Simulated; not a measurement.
Subject: the energy change from cell B to cell A (net 3 Cu added, other atoms rearranged, in a slab cell with 48 atoms a plane). Reaction: cell B + 3 Cu (fcc) → cell A. Negative: the products are lower in energy.

Cell A: a slab of C (graphite, P6₃/mmc) cut along (0001), 100 atoms, rectangular cell of 9.86 × 12.81 Å (126.3 Å²), symmetry P1 within 0.02 Å, 7.8 Å thick under 15 Å of vacuum, in-plane vectors held at the crystal's; planes from bottom to top: C48 × 2 | Cu | Cu2 | Cu, its two faces unlike (dipole correction applied), in two layers with no bond between them; added, foreign or displaced atoms, above the top plane: Cu4 bound through Cu to 2 C at 2.16 Å; spin state with PBE: run without spin, k-point mesh 2×2×1.
```xyz
100
Lattice="9.8600 0.0000 0.0000 0.0000 12.8085 0.0000 0.0000 0.0000 22.5864" Properties=species:S:1:pos:R:3 pbc="T T T"
C     -0.0224     0.1116     7.7156
C     -0.0224     1.5356     7.7170
C      1.2101     2.2464     7.7172
C      1.2101     3.6704     7.7207
C     -0.0223     4.3811     7.7232
C     -0.0222     5.8051     7.7267
C      1.2101     6.5159     7.7251
C      1.2101     7.9398     7.7252
C     -0.0223     8.6507     7.7247
C     -0.0223    10.0746     7.7211
C      1.2101    10.7853     7.7187
C      1.2101    12.2094     7.7168
C      2.4426     0.1117     7.7157
C      2.4426     1.5356     7.7162
C      3.6751     2.2464     7.7161
C      3.6751     3.6704     7.7193
C      2.4426     4.3811     7.7209
C      2.4426     5.8051     7.7241
C      3.6750     6.5159     7.7254
C      3.6750     7.9398     7.7265
C      2.4426     8.6506     7.7238
C      2.4426    10.0746     7.7214
C      3.6751    10.7854     7.7199
C      3.6751    12.2094     7.7171
C      4.9076     0.1116     7.7157
C      4.9076     1.5356     7.7159
C      6.1401     2.2464     7.7168
C      6.1401     3.6704     7.7210
C      4.9076     4.3811     7.7214
C      4.9075     5.8050     7.7266
C      6.1400     6.5159     7.7306
C      6.1400     7.9399     7.7312
C      4.9074     8.6507     7.7274
C      4.9075    10.0747     7.7233
C      6.1401    10.7854     7.7205
C      6.1401    12.2093     7.7171
C      7.3726     0.1116     7.7158
C      7.3726     1.5356     7.7168
C      8.6051     2.2463     7.7179
C      8.6051     3.6703     7.7225
C      7.3726     4.3810     7.7247
C      7.3727     5.8051     7.7305
C      8.6052     6.5159     7.7294
C      8.6052     7.9399     7.7290
C      7.3726     8.6507     7.7288
C      7.3726    10.0747     7.7233
C      8.6051    10.7853     7.7193
C      8.6051    12.2093     7.7167
C     -0.0255     1.3456    11.0815
C     -0.0260     2.7690    11.0849
C      1.2057     3.4804    11.0863
C      1.2050     4.9050    11.0929
C     -0.0260     5.6151    11.1003
C     -0.0234     7.0401    11.1019
C      1.2074     7.7513    11.0928
C      1.2073     9.1748    11.0898
C     -0.0242     9.8869    11.0761
C     -0.0252    11.3107    11.0764
C      1.2074    12.0204    11.0818
C      1.2066     0.6355    11.0824
C      2.4384     1.3464    11.0817
C      2.4376     2.7700    11.0817
C      3.6702     3.4795    11.0749
C      3.6692     4.9034    11.0755
C      2.4376     5.6156    11.0887
C      2.4375     7.0391    11.0929
C      3.6683     7.7503    11.1007
C      3.6710     9.1753    11.1006
C      2.4400     9.8854    11.0929
C      2.4393    11.3099    11.0873
C      3.6710    12.0213    11.0847
C      3.6706     0.6362    11.0819
C      4.9032     1.3461    11.0788
C      4.9022     2.7690    11.0733
C      6.1354     3.4789    11.0686
C      6.1342     4.8992    11.0751
C      4.9005     5.6117    11.0789
C      4.8940     7.0348    11.1149
C      6.1298     7.7551    11.1625
C      6.1356     9.1863    11.1122
C      4.9028     9.8894    11.0966
C      4.9033    11.3122    11.0855
C      6.1362    12.0219    11.0795
C      6.1359     0.6356    11.0799
C      7.3691     1.3461    11.0793
C      7.3688     2.7685    11.0795
C      8.6016     3.4781    11.0846
C      8.6021     4.9010    11.0969
C      7.3693     5.6040    11.1114
C      7.3751     7.0352    11.1639
C      8.6109     7.7556    11.1159
C      8.6045     9.1785    11.0806
C      7.3709     9.8911    11.0756
C      7.3696    11.3114    11.0700
C      8.6028    12.0213    11.0736
C      8.6017     0.6357    11.0796
Cu     5.7978     5.5451    14.4274
Cu     6.7475     7.3985    13.1973
Cu     7.6834     9.2494    14.4377
Cu     6.7359     7.3960    15.4810
```

Cell B: a slab of C (graphite, P6₃/mmc) cut along (0001), 97 atoms, rectangular cell of 9.86 × 12.81 Å (126.3 Å²), symmetry P1 within 0.02 Å, 5.5 Å thick under 15 Å of vacuum, in-plane vectors held at the crystal's; planes from bottom to top: C48 × 2 | Cu, its two faces unlike (dipole correction applied), in two layers with no bond between them; added, foreign or displaced atoms, above the top plane: Cu bound to 2 C at 2.17–2.18 Å; spin state with PBE: net moment 0.9 μB a cell, k-point mesh 2×2×1.
```yaml
crystal:
  lattice:
    - [9.85996, 0.00000, 0.00000]
    - [0.00000, 12.80847, 0.00000]
    - [0.00000, 0.00000, 20.74021]
  atoms:
    - { symbol: C, position: [0.99986, 0.00669, 0.37408] }
    - { symbol: C, position: [0.99987, 0.11787, 0.37413] }
    - { symbol: C, position: [0.12487, 0.17335, 0.37416] }
    - { symbol: C, position: [0.12487, 0.28454, 0.37428] }
    - { symbol: C, position: [0.99987, 0.34002, 0.37427] }
    - { symbol: C, position: [0.99987, 0.45119, 0.37435] }
    - { symbol: C, position: [0.12487, 0.50669, 0.37441] }
    - { symbol: C, position: [0.12486, 0.61787, 0.37445] }
    - { symbol: C, position: [0.99986, 0.67336, 0.37430] }
    - { symbol: C, position: [0.99985, 0.78454, 0.37424] }
    - { symbol: C, position: [0.12486, 0.84003, 0.37422] }
    - { symbol: C, position: [0.12487, 0.95121, 0.37416] }
    - { symbol: C, position: [0.24986, 0.00670, 0.37415] }
    - { symbol: C, position: [0.24986, 0.11788, 0.37417] }
    - { symbol: C, position: [0.37487, 0.17337, 0.37417] }
    - { symbol: C, position: [0.37487, 0.28455, 0.37431] }
    - { symbol: C, position: [0.24987, 0.34003, 0.37435] }
    - { symbol: C, position: [0.24985, 0.45121, 0.37451] }
    - { symbol: C, position: [0.37486, 0.50671, 0.37461] }
    - { symbol: C, position: [0.37486, 0.61789, 0.37463] }
    - { symbol: C, position: [0.24985, 0.67337, 0.37450] }
    - { symbol: C, position: [0.24985, 0.78455, 0.37438] }
    - { symbol: C, position: [0.37486, 0.84004, 0.37431] }
    - { symbol: C, position: [0.37486, 0.95122, 0.37420] }
    - { symbol: C, position: [0.49986, 0.00670, 0.37411] }
    - { symbol: C, position: [0.49986, 0.11789, 0.37414] }
    - { symbol: C, position: [0.62486, 0.17336, 0.37411] }
    - { symbol: C, position: [0.62486, 0.28454, 0.37424] }
    - { symbol: C, position: [0.49987, 0.34002, 0.37434] }
    - { symbol: C, position: [0.49988, 0.45121, 0.37454] }
    - { symbol: C, position: [0.62488, 0.50670, 0.37444] }
    - { symbol: C, position: [0.62487, 0.61788, 0.37443] }
    - { symbol: C, position: [0.49987, 0.67337, 0.37448] }
    - { symbol: C, position: [0.49986, 0.78456, 0.37436] }
    - { symbol: C, position: [0.62485, 0.84003, 0.37419] }
    - { symbol: C, position: [0.62485, 0.95121, 0.37411] }
    - { symbol: C, position: [0.74986, 0.00668, 0.37404] }
    - { symbol: C, position: [0.74986, 0.11787, 0.37409] }
    - { symbol: C, position: [0.87486, 0.17334, 0.37411] }
    - { symbol: C, position: [0.87486, 0.28453, 0.37423] }
    - { symbol: C, position: [0.74987, 0.34001, 0.37424] }
    - { symbol: C, position: [0.74987, 0.45120, 0.37435] }
    - { symbol: C, position: [0.87487, 0.50668, 0.37430] }
    - { symbol: C, position: [0.87486, 0.61787, 0.37431] }
    - { symbol: C, position: [0.74987, 0.67336, 0.37428] }
    - { symbol: C, position: [0.74986, 0.78454, 0.37421] }
    - { symbol: C, position: [0.87486, 0.84002, 0.37413] }
    - { symbol: C, position: [0.87485, 0.95120, 0.37409] }
    - { symbol: C, position: [0.00009, 0.10452, 0.53580] }
    - { symbol: C, position: [0.00012, 0.21568, 0.53589] }
    - { symbol: C, position: [0.12506, 0.27106, 0.53602] }
    - { symbol: C, position: [0.12499, 0.38230, 0.53634] }
    - { symbol: C, position: [0.00008, 0.43780, 0.53620] }
    - { symbol: C, position: [0.00000, 0.54897, 0.53614] }
    - { symbol: C, position: [0.12476, 0.60454, 0.53676] }
    - { symbol: C, position: [0.12489, 0.71586, 0.53684] }
    - { symbol: C, position: [0.00012, 0.77124, 0.53638] }
    - { symbol: C, position: [0.00008, 0.88245, 0.53610] }
    - { symbol: C, position: [0.12494, 0.93796, 0.53599] }
    - { symbol: C, position: [0.12503, 0.04913, 0.53592] }
    - { symbol: C, position: [0.25002, 0.10451, 0.53601] }
    - { symbol: C, position: [0.24999, 0.21563, 0.53609] }
    - { symbol: C, position: [0.37510, 0.27099, 0.53627] }
    - { symbol: C, position: [0.37510, 0.38207, 0.53689] }
    - { symbol: C, position: [0.24984, 0.43768, 0.53697] }
    - { symbol: C, position: [0.24899, 0.54878, 0.53790] }
    - { symbol: C, position: [0.37424, 0.60492, 0.54120] }
    - { symbol: C, position: [0.37485, 0.71659, 0.53793] }
    - { symbol: C, position: [0.24983, 0.77151, 0.53689] }
    - { symbol: C, position: [0.24996, 0.88263, 0.53628] }
    - { symbol: C, position: [0.37507, 0.93796, 0.53630] }
    - { symbol: C, position: [0.37510, 0.04908, 0.53617] }
    - { symbol: C, position: [0.50009, 0.10440, 0.53611] }
    - { symbol: C, position: [0.50013, 0.21553, 0.53619] }
    - { symbol: C, position: [0.62523, 0.27086, 0.53601] }
    - { symbol: C, position: [0.62534, 0.38198, 0.53662] }
    - { symbol: C, position: [0.50033, 0.43685, 0.53770] }
    - { symbol: C, position: [0.50091, 0.54858, 0.54124] }
    - { symbol: C, position: [0.62624, 0.60475, 0.53782] }
    - { symbol: C, position: [0.62535, 0.71582, 0.53701] }
    - { symbol: C, position: [0.50009, 0.77141, 0.53702] }
    - { symbol: C, position: [0.50010, 0.88249, 0.53644] }
    - { symbol: C, position: [0.62519, 0.93787, 0.53614] }
    - { symbol: C, position: [0.62516, 0.04898, 0.53603] }
    - { symbol: C, position: [0.75017, 0.10439, 0.53583] }
    - { symbol: C, position: [0.75026, 0.21556, 0.53585] }
    - { symbol: C, position: [0.87510, 0.27107, 0.53591] }
    - { symbol: C, position: [0.87506, 0.38230, 0.53621] }
    - { symbol: C, position: [0.75031, 0.43765, 0.53654] }
    - { symbol: C, position: [0.75045, 0.54899, 0.53660] }
    - { symbol: C, position: [0.87520, 0.60454, 0.53608] }
    - { symbol: C, position: [0.87511, 0.71573, 0.53630] }
    - { symbol: C, position: [0.75022, 0.77123, 0.53634] }
    - { symbol: C, position: [0.75014, 0.88246, 0.53611] }
    - { symbol: C, position: [0.87506, 0.93786, 0.53593] }
    - { symbol: C, position: [0.87510, 0.04901, 0.53583] }
    - { symbol: Cu, position: [0.43951, 0.57619, 0.64009] }
```

Reference: Cu (fcc, Fm-3m), 1 atom in the cell; spin state with PBE: run without spin, k-point mesh 28×28×28 on the run's own vectors. Conventional cell: a = b = c = 3.563 Å, α = β = γ = 90.00°.

All numbers come from an electronic-structure code, plane waves with PAW, the program's default PAW set, cutoff 420 eV, 500 eV for r2SCAN. The structures are at rest with PBE+D3(BJ), within the held lattices; other levels are single points on them. Neutral cells; Fermi-Dirac smearing of at most 0.10 eV in the solids, energies taken to zero width. The lattices are those relaxed with PBE+D3(BJ), so at other levels the solids can be strained, which adds to the spread. Larger cells are relaxed from a start prepared with the learned potential CHGNet, on a coarser mesh till forces fall under 0.03 eV/Å, which some starts already meet. A dispersion term (D3(BJ), or D4 for r2SCAN) was computed beside these levels and is taken off wherever the name lacks it. The PAW files were made for PBE and serve at the other functionals too. Space groups of crystals are read within 0.01 Å. Static lattices, no vibrational contributions. No structure search was made; lower ones may exist. Spin states are those reached from the starting moments, not proven ground states. Values are for these cell sizes.

Problem. Estimate the value that r2SCAN+D4 returns for this input.

Solution. 5.02 eV, for cell B + 3 Cu (fcc) → cell A.

Problem. What do the other levels give, and how wide is the spread?

Solution. 
```tsv
Method	value (eV)	less r2SCAN+D4
PBE	3.88	-1.14
PBE+D3(BJ)	5.15	0.13
r2SCAN	4.68	-0.34
```

The levels shown span 1.27 eV, from PBE (3.88) to PBE+D3(BJ) (5.15).
